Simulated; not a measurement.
CdS: response to strain

The reference is CdS in the zinc blende structure (space group F-43m, No. 216; a = 5.9271 Å). Axes: x, y, z lie along the cube axes.

Strains are applied to the cell and any free atomic positions relax; under stress the whole cell relaxes.

Calculations: unnamed code, PBE, PAW, cutoff 420 eV, scalar-relativistic without spin-orbit coupling, earlier PAW set.

Candidates:
(a) tensor shear ε_xy = −0.95 %
(b) uniaxial stress, 1 GPa compression along z
(c) strain tensor (xx, yy, zz, yz, xz, xy) = (−1.06, −0.59, +1.24, −1.49, +0.50, −0.59) %
(d) isotropic strain +1.96 %

Notes on the quantities. energy relative to the base: free energy F.

Order them by energy relative to the base, highest first.

(d) isotropic strain +1.96 % (+14 meV/atom), (b) uniaxial stress, 1 GPa compression along z (+3.5 meV/atom), (c) strain tensor (xx, yy, zz, yz, xz, xy) = (−1.06, −0.59, +1.24, −1.49, +0.50, −0.59) % (+2.9 meV/atom), (a) tensor shear ε_xy = −0.95 % (+0.8 meV/atom)

Stability under load was not tested beyond the relaxation.
